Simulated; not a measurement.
## Sn on a Al site (surface) in a 2x2 cell of the 1x1 (0001) surface of corundum (cut with top plane Al)

Host crystal: corundum, with a band gap (PBE, scalar-relativistic without spin-orbit coupling).

All values below come from PBE (plane waves to 420 eV, PAW).

Slab: 80 atoms, 6.7 Å thick at the start (thin: gaps and levels are the slab's own); k 3x3x1, smearing 0.01 eV, dipole-corrected; 16 atoms held, the rest relaxed; start symmetry kept, larger cells not searched; spin-polarised, ending with about 1.0 μB a cell; orders that need a larger cell were not tried, no spin-orbit, no U.

```yaml
formation energy against fcc Al, beta tin: 3.68 eV
gap_of_the_slab_on_its_k_mesh: 0.80 eV
highest_filled_level_below_the_top_vacuum_level: 5.84 eV
change_of_the_step_from_the_bottom_to_the_top_vacuum_level_against_the_clean_slab: -0.30 eV
energy_released_by_relaxation: 5.88 eV
magnetic_moment_of_the_cell: 1.00 μB
largest_move_of_a_host_atom: 0.85 Å
```
